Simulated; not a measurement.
Consider the adsorption energy of O2 on slab B, per molecule. Reaction: cell B + O2 (gas) → cell A. The sign is products less reactants.

Cell A: a layer of C (graphite, P6₃/mmc), 73 atoms, hexagonal cell of 14.79 Å (189.4 Å²), symmetry Cm within 0.02 Å, 2.8 Å thick under 16 Å of vacuum, in-plane vectors held at the crystal's; planes from bottom to top: FeC66N4 | O × 2, its two faces unlike (dipole correction applied); added, foreign or displaced atoms, above the top plane and within the planes: FeN4O2 bound through N to 2 C at 1.36–1.39 Å; against B it holds O2 more, on a cell with 71 atoms a plane; spin state with PBE: moments up on 1 and down on 1 atoms, net moment 0.1 μB a cell, k-point mesh 2×2×1.
```xyz
73
Lattice="14.7898 0.0000 0.0000 -7.3949 12.8083 0.0000 0.0000 0.0000 18.2691" Properties=species:S:1:pos:R:3 pbc="T T T"
C     -0.0305     1.4239     7.9804
C      1.2221     0.7603     8.0053
C     -1.2745     3.5611     7.9432
C     -0.0507     2.8474     7.9685
C     -2.4819     5.7066     7.9362
C     -1.2744     4.9832     7.9430
C     -3.7003     7.8583     7.9556
C     -2.4763     7.1371     7.9508
C     -4.9287    10.0078     7.9863
C     -3.7003     9.2902     7.9769
C     -6.1640    12.1307     7.9987
C     -4.9284    11.4463     8.0040
C      2.4301     1.5325     8.0407
C      3.6942     0.8362     8.0416
C      1.1602     3.5514     8.0092
N      2.3666     2.9202     8.0684
C     -0.0507     5.6968     7.9679
C      1.1605     4.9927     8.0086
C     -1.2513     7.8465     7.9688
C     -0.0305     7.1203     7.9797
C     -2.4727    10.0082     7.9863
C     -1.2467     9.2789     7.9807
C     -3.7007    12.1962     8.0171
C     -2.4731    11.4472     8.0011
C      4.9574     1.5346     8.0256
C      6.1656     0.7623     7.9917
N      5.0217     2.9241     8.0372
N      2.3669     5.6240     8.0664
C      1.2221     7.7840     8.0044
C      2.4301     7.0117     8.0395
C     -0.0035     9.9602     7.9869
C      1.2308     9.2218     7.9975
C     -1.2380    12.1326     7.9930
C     -0.0031    11.3939     7.9847
C      7.4193     1.4246     7.9658
C      8.6398     0.6984     7.9611
C      6.2296     3.5528     7.9789
C      7.4404     2.8473     7.9484
N      5.0216     5.6203     8.0378
C      6.2296     4.9915     7.9791
C      3.6943     7.7081     8.0410
C      4.9575     7.0097     8.0255
C      2.4666     9.9062     8.0030
C      3.6942     9.1564     8.0166
C      1.2403    12.0743     7.9772
C      2.4662    11.3447     7.9852
C      9.8648     1.4076     7.9456
C     11.0895     0.6859     7.9551
C      8.6631     3.5609     7.9294
C      9.8708     2.8373     7.9296
C      7.4404     5.6970     7.9490
C      8.6631     4.9834     7.9300
C      6.1655     7.7820     7.9925
C      7.4192     7.1196     7.9668
C      4.9218     9.9053     8.0011
C      6.1568     9.2200     7.9937
C      3.6946    12.0624     7.9763
C      4.9221    11.3444     7.9862
C     12.3134     1.4072     7.9508
C     13.5384     0.6977     7.9695
C     11.0894     3.5594     7.9259
C     12.3079     2.8376     7.9362
C      9.8709     5.7069     7.9301
C     11.0894     4.9849     7.9260
C      8.6398     7.8458     7.9624
C      9.8647     7.1367     7.9465
C      7.3919     9.9587     7.9858
C      8.6352     9.2783     7.9785
C      6.1481    12.0736     7.9813
C      7.3914    11.3923     7.9880
Fe     3.7046     4.2720     8.2772
O      3.7235     4.2733    10.0591
O      4.8375     4.2751    10.6900
```

Cell B: a layer of C (graphite, P6₃/mmc), 71 atoms, hexagonal cell of 14.79 Å (189.4 Å²), symmetry Cmmm within 0.02 Å, 0.0 Å thick under 16 Å of vacuum, in-plane vectors held at the crystal's; planes from bottom to top: FeC66N4, all atoms in one plane; added, foreign or displaced atoms, within the planes: FeN4 bound through N to 2 C at 1.37–1.39 Å; spin state with PBE: net moment 1.9 μB a cell, k-point mesh 2×2×1.
```
CELL_PARAMETERS angstrom
     14.78977     0.00000     0.00000
     -7.39488    12.80832     0.00000
      0.00000     0.00000    16.00000
ATOMIC_POSITIONS crystal
  C  0.05355 0.11100 0.50000
  C  0.11249 0.05906 0.50000
  C  0.05288 0.27792 0.50000
  C  0.10777 0.22214 0.50000
  C  0.05508 0.44544 0.50000
  C  0.10830 0.38875 0.50000
  C  0.05661 0.61323 0.50000
  C  0.11118 0.55685 0.50000
  C  0.05748 0.78104 0.50000
  C  0.11250 0.72499 0.50000
  C  0.05699 0.94690 0.50000
  C  0.11359 0.89327 0.50000
  C  0.22418 0.11924 0.50000
  C  0.28232 0.06465 0.50000
  C  0.21699 0.27723 0.50000
  N  0.27441 0.22778 0.50000
  C  0.21896 0.44453 0.50000
  C  0.27309 0.38944 0.50000
  C  0.22183 0.61230 0.50000
  C  0.27589 0.55567 0.50000
  C  0.22356 0.78104 0.50000
  C  0.27804 0.72411 0.50000
  C  0.22591 0.95183 0.50000
  C  0.27968 0.89327 0.50000
  C  0.39506 0.11924 0.50000
  C  0.44658 0.05906 0.50000
  N  0.45336 0.22778 0.50000
  N  0.37997 0.43889 0.50000
  C  0.38676 0.60760 0.50000
  C  0.43827 0.54743 0.50000
  C  0.38866 0.77740 0.50000
  C  0.44342 0.71977 0.50000
  C  0.38991 0.94690 0.50000
  C  0.44467 0.88927 0.50000
  C  0.55745 0.11100 0.50000
  C  0.61150 0.05437 0.50000
  C  0.56024 0.27723 0.50000
  C  0.61437 0.22214 0.50000
  N  0.55892 0.43889 0.50000
  C  0.61635 0.38944 0.50000
  C  0.55101 0.60202 0.50000
  C  0.60916 0.54743 0.50000
  C  0.55365 0.77340 0.50000
  C  0.60742 0.71484 0.50000
  C  0.55529 0.94255 0.50000
  C  0.60977 0.88563 0.50000
  C  0.72215 0.10981 0.50000
  C  0.77672 0.05344 0.50000
  C  0.72503 0.27792 0.50000
  C  0.77825 0.22123 0.50000
  C  0.72557 0.44453 0.50000
  C  0.78045 0.38875 0.50000
  C  0.72085 0.60760 0.50000
  C  0.77978 0.55567 0.50000
  C  0.71974 0.77340 0.50000
  C  0.77634 0.71977 0.50000
  C  0.72084 0.94168 0.50000
  C  0.77585 0.88563 0.50000
  C  0.88766 0.10981 0.50000
  C  0.94287 0.05437 0.50000
  C  0.88887 0.27774 0.50000
  C  0.94298 0.22123 0.50000
  C  0.89035 0.44544 0.50000
  C  0.94446 0.38892 0.50000
  C  0.89047 0.61230 0.50000
  C  0.94567 0.55685 0.50000
  C  0.88874 0.77740 0.50000
  C  0.94607 0.72411 0.50000
  C  0.88726 0.94255 0.50000
  C  0.94460 0.88927 0.50000
  Fe 0.41667 0.33333 0.50000
```

Reference: an isolated O2 molecule (triplet) in a box of 11 × 11 × 13 Å.

All numbers come from an electronic-structure code, plane waves with PAW, its PAW set soft_1, cutoff 420 eV. The structures are at rest with PBE+D3(BJ), within the held lattices; other levels are single points on them. Neutral cells; Fermi-Dirac smearing of at most 0.05 eV in the solids, energies taken to zero width. The lattices are those relaxed with PBE+D3(BJ), so at other levels the solids can be strained, which adds to the spread. Larger cells are relaxed from a start prepared with the learned potential CHGNet, on a coarser mesh till forces fall under 0.03 eV/Å, which some starts already meet. A dispersion term (D3(BJ), or D4 for r2SCAN) was computed beside these levels and is taken off wherever the name lacks it. Space groups of crystals are read within 0.01 Å. No zero-point or thermal terms. Cells are local rest points, mostly with their start's symmetry. No Hubbard U is applied. No search over spin orders was made beyond those shown. Values are for these cell sizes. Cell A has symmetry Cm within 0.02 Å and got no random move, so less symmetric positions, which may lie lower, weren't tried. Cell B has symmetry Cmmm within 0.02 Å and got no random move, so less symmetric positions, which may lie lower, weren't tried.

Q: What value does PBE give?

A: -0.93 eV, for cell B + O2 (gas) → cell A.

Q: How does the value move with the functional?

A: 
```
Functional  value (eV)  less PBE
----------  ----------  --------
PBE+D3(BJ)       -0.99     -0.06
```

The levels shown span 0.06 eV, from PBE+D3(BJ) (-0.99) to PBE (-0.93).
